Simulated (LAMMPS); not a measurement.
System: Cu (fcc) with 90 % of Cu sites Zr, 2048 atoms, at 1440 K and 0 GPa, started from a random alloy built on fcc sites, which did not stay fcc.

Level of theory: classical MD, pair style eam/fs, file CuZr_mm.eam.fs; code LAMMPS.

```json
{
  "state_found": "slow or partial motion within 30 ps, no clear phase",
  "density": "6.3991 ± 0.0002 g/cm³",
  "volume_per_atom": "22.9570 ± 0.0008 Å³",
  "enthalpy_per_atom": "-5.6890 ± 0.0004 eV",
  "first peak of g(r), Cu-Zr": "2.87 Å, height 3.1",
  "coordination number of Cu by Zr": "12.0 (counted to 4.26 Å)",
  "coordination number of Zr by Cu": "1.33 (counted to 4.26 Å)",
  "first peak of g(r), Zr-Zr": "3.16 Å, height 3.0",
  "coordination number of Zr by Zr": "12.7 (counted to 4.30 Å)",
  "first peak of g(r), Cu-Cu": "2.56 Å, height 2.0",
  "coordination number of Cu by Cu": "0.53 (counted to 3.18 Å, a dip within the noise of g(r), not the end of a shell)",
  "most common Cu-Zr-Zr angle": "in the 3° bin centred on 52.5° (mean of all 95°)",
  "most common Zr-Zr-Zr angle": "in the 3° bin centred on 55.5° (mean of all 96°)",
  "most common Zr-Cu-Zr angle": "in the 3° bin centred on 58.5° (mean of all 96°)",
  "mean_frequency_of_the_velocity_spectrum": "3.4 THz",
  "cost": "about 8 core-minutes (a rough figure)"
}
```

Potential: file CuZr_mm.eam.fs of the LAMMPS distribution.

Caution: the random arrangement of the species is imposed, and need not be a phase that exists in equilibrium. The fcc lattice did not survive: at 1440 K the box measures 30.6 × 40.4 × 38.0 Å instead of being a cube, and Zr has about 14 neighbours, as in bcc, not the 12 of fcc. The values below and above are therefore not those of an fcc crystal.

States go by the mean squared displacement: a species diffuses where it passes 1.5 Å², still rises and gives D over 1e-6 cm²/s; a crystal has left its structure where atoms lie 0.35 Å off their sites on average or a cubic box changes its shape by 3 %.

Uncertainties are statistical and leave out the potential's own error.

| r (Å) | g(r), Cu-Zr | g(r), Zr-Zr | g(r), Cu-Cu |
|---|---|---|---|
| 2.060 | 0.000 | 0.000 | 0.212 |
| 2.100 | 0.000 | 0.000 | 0.340 |
| 2.140 | 0.000 | 0.000 | 0.262 |
| 2.180 | 0.003 | 0.000 | 0.694 |
| 2.220 | 0.027 | 0.000 | 0.790 |
| 2.260 | 0.049 | 0.000 | 1.23 |
| 2.300 | 0.056 | 0.000 | 1.02 |
| 2.340 | 0.106 | 0.000 | 1.15 |
| 2.380 | 0.190 | 0.003 | 1.27 |
| 2.420 | 0.342 | 0.012 | 1.23 |
| 2.460 | 0.504 | 0.034 | 1.83 |
| 2.500 | 0.695 | 0.055 | 1.73 |
| 2.540 | 0.948 | 0.094 | 1.67 |
| 2.580 | 1.32 | 0.131 | 2.03 |
| 2.620 | 1.65 | 0.215 | 1.79 |
| 2.660 | 1.90 | 0.300 | 1.23 |
| 2.700 | 2.16 | 0.456 | 1.60 |
| 2.740 | 2.59 | 0.621 | 1.36 |
| 2.780 | 2.79 | 0.842 | 1.82 |
| 2.820 | 2.92 | 1.19 | 1.43 |
| 2.860 | 2.94 | 1.45 | 1.57 |
| 2.900 | 3.08 | 1.80 | 0.855 |
| 2.940 | 2.85 | 2.15 | 1.04 |
| 2.980 | 2.75 | 2.45 | 1.25 |
| 3.020 | 2.69 | 2.69 | 1.12 |
| 3.060 | 2.38 | 2.86 | 0.800 |
| 3.100 | 2.28 | 2.94 | 1.22 |
| 3.140 | 2.10 | 3.00 | 0.851 |
| 3.180 | 1.92 | 3.03 | 0.889 |
| 3.220 | 1.74 | 2.96 | 1.04 |
| 3.260 | 1.56 | 2.83 | 0.874 |
| 3.300 | 1.38 | 2.69 | 0.908 |
| 3.340 | 1.27 | 2.56 | 1.10 |
| 3.380 | 1.16 | 2.40 | 1.02 |
| 3.420 | 1.13 | 2.16 | 0.922 |
| 3.460 | 1.00 | 2.03 | 0.901 |
| 3.500 | 0.911 | 1.75 | 1.27 |
| 3.540 | 0.885 | 1.55 | 1.12 |
| 3.580 | 0.841 | 1.35 | 0.982 |
| 3.620 | 0.721 | 1.16 | 1.24 |
| 3.660 | 0.669 | 1.02 | 1.10 |
| 3.700 | 0.656 | 0.936 | 1.23 |
| 3.740 | 0.594 | 0.820 | 1.26 |
| 3.780 | 0.607 | 0.711 | 0.965 |
| 3.820 | 0.567 | 0.653 | 1.21 |
| 3.860 | 0.491 | 0.597 | 1.33 |
| 3.900 | 0.502 | 0.518 | 1.22 |
| 3.940 | 0.438 | 0.496 | 1.14 |
| 3.980 | 0.488 | 0.456 | 0.832 |
| 4.020 | 0.463 | 0.428 | 1.11 |
| 4.060 | 0.458 | 0.390 | 1.13 |
| 4.100 | 0.434 | 0.372 | 1.09 |
| 4.140 | 0.392 | 0.354 | 1.19 |
| 4.180 | 0.418 | 0.319 | 1.17 |
| 4.220 | 0.410 | 0.324 | 1.06 |
| 4.260 | 0.429 | 0.320 | 1.17 |
| 4.300 | 0.438 | 0.323 | 1.12 |
| 4.340 | 0.464 | 0.323 | 1.00 |
| 4.380 | 0.427 | 0.328 | 0.875 |
| 4.420 | 0.477 | 0.342 | 0.920 |
| 4.460 | 0.431 | 0.377 | 1.02 |
| 4.500 | 0.474 | 0.416 | 1.27 |
| 4.540 | 0.516 | 0.422 | 1.19 |
| 4.580 | 0.512 | 0.467 | 1.16 |
| 4.620 | 0.637 | 0.503 | 1.26 |
| 4.660 | 0.608 | 0.537 | 0.980 |
| 4.700 | 0.667 | 0.587 | 1.26 |
| 4.740 | 0.751 | 0.655 | 1.40 |
| 4.780 | 0.765 | 0.682 | 1.22 |
| 4.820 | 0.778 | 0.717 | 1.32 |
| 4.860 | 0.863 | 0.764 | 1.18 |
| 4.900 | 0.915 | 0.799 | 1.16 |
| 4.940 | 0.957 | 0.840 | 1.24 |
| 4.980 | 0.989 | 0.888 | 0.943 |
| 5.020 | 1.04 | 0.892 | 1.38 |
| 5.060 | 1.06 | 0.942 | 1.36 |
| 5.100 | 1.10 | 0.991 | 0.922 |
| 5.140 | 1.13 | 0.994 | 1.37 |
| 5.180 | 1.16 | 1.01 | 1.18 |
| 5.220 | 1.21 | 1.05 | 0.979 |
| 5.260 | 1.20 | 1.06 | 1.18 |
| 5.300 | 1.18 | 1.09 | 1.18 |
| 5.340 | 1.17 | 1.11 | 1.06 |
| 5.380 | 1.25 | 1.14 | 1.17 |
| 5.420 | 1.31 | 1.17 | 1.06 |
| 5.460 | 1.39 | 1.22 | 1.03 |
| 5.500 | 1.32 | 1.25 | 1.18 |
| 5.540 | 1.41 | 1.31 | 1.28 |
| 5.580 | 1.44 | 1.37 | 1.20 |
| 5.620 | 1.48 | 1.42 | 1.39 |
| 5.660 | 1.53 | 1.48 | 1.20 |
| 5.700 | 1.57 | 1.52 | 1.37 |
| 5.740 | 1.57 | 1.57 | 1.33 |
| 5.780 | 1.54 | 1.60 | 1.26 |
| 5.820 | 1.56 | 1.65 | 1.14 |
| 5.860 | 1.48 | 1.69 | 1.27 |
| 5.900 | 1.48 | 1.70 | 1.16 |
| 5.940 | 1.47 | 1.69 | 1.18 |
| 5.980 | 1.41 | 1.68 | 1.26 |
| 6.020 | 1.31 | 1.66 | 1.15 |
| 6.060 | 1.30 | 1.63 | 1.13 |
| 6.100 | 1.26 | 1.58 | 1.14 |
| 6.140 | 1.24 | 1.53 | 1.04 |
